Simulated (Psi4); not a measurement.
Psi4 1.11, TPSS/def2-svpd: CC(O)=[OH+], charge +1, multiplicity 1, 9 atoms. The geometry is a generated start, not checked to be a minimum at this level.

task: energy
method: tpss
basis: def2-svpd
memory: 3 GB
maxiter: 100
keys of the molecule block: symmetry c1
scf_type: df (default)
e_convergence: 1e-06 (default)
d_convergence: 1e-06 (default)
dft_radial_points: 75 (default)
dft_spherical_points: 302 (default)
basis functions: 126
grid points: 194948

```xyz
9

C     -1.0351     0.0719    -0.0214
C      0.4192    -0.0918    -0.1022
O      0.9183    -0.5186    -1.1847
O      1.2187     0.1927     0.8632
H     -1.2883     1.1272    -0.1714
H     -1.5298    -0.4930    -0.8102
H     -1.4286    -0.2147     0.9542
H      1.8953    -0.5998    -1.2220
H      0.8303     0.5260     1.6947
```

Charge 1 and multiplicity 1 are set for this test and not shown to be the ground state.

With the defaults (diis = true, scf_initial_accelerator = adiis, damping_percentage = 0, guess = auto, which took SAD, diis_max_vecs = 10) it converges in 9 SCF iterations. One run each on 2 threads, with these changes:
- damping_percentage = 60
- guess = sadno
- guess = modhuckel
- diis_max_vecs = 3
- guess = core
- diis = false, scf_initial_accelerator = none, damping_percentage = 60
- guess = sapgau
- damping_percentage = 20
- scf_initial_accelerator = none

### Question
Which runs fail or end elsewhere than the default run?

### Answer
No convergence: diis = false, scf_initial_accelerator = none, damping_percentage = 60 (the run ends without SCF convergence in 100 iterations). The rest reach the solution of the defaults.

```tsv
setting	SCF iterations	end
the defaults	9	same solution
scf_initial_accelerator = none	9	same solution
guess = sapgau	9	same solution
guess = sadno	10	same solution
guess = modhuckel	10	same solution
guess = core	14	same solution
damping_percentage = 20	18	same solution
diis_max_vecs = 3	19	same solution
damping_percentage = 60	68	same solution
diis = false, scf_initial_accelerator = none, damping_percentage = 60	100	no convergence
```
